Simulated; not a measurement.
We consider SbTeI (C2/m, No. 12; cell taken from a computed entry), described by r²SCAN (PAW).

Numerical settings: plane-wave cutoff 560 eV, 10×10×6 k mesh (along the axes of the cell as run), Fermi–Dirac smearing 0.01 eV, scalar-relativistic PAW data made under PBE.

Cell (relaxed with PBEsol):

```
CELL_PARAMETERS angstrom
      6.88229    -2.10296     0.08499
      6.88229     2.10296     0.08499
     -5.84941     0.00000     7.05304
ATOMIC_POSITIONS crystal
  Sb 0.13239 0.13239 0.74993
  Sb 0.86761 0.86761 0.25007
  Te 0.17478 0.17478 0.09666
  Te 0.82522 0.82522 0.90334
  I  0.41976 0.41976 0.63380
  I  0.58024 0.58024 0.36620
```

Task: Estimate the band gap, smallest direct gap on the k points sampled and direct gap at Γ that the calculation returns.

Result: 
band gap: 0.91 eV
smallest direct gap on the k points sampled: 1.29 eV
direct gap at Γ: 2.08 eV

Note: cell and atoms aren't relaxed at this level (largest force component 0.14 eV/Å, pressure 1.9 GPa); this cell isn't known to be the ambient phase, and symmetry holds it in the calculation.

Spin–orbit coupling is not included; with these elements it can move the gap by several tenths of an eV or more.

Static lattice: no zero-point or thermal effects.
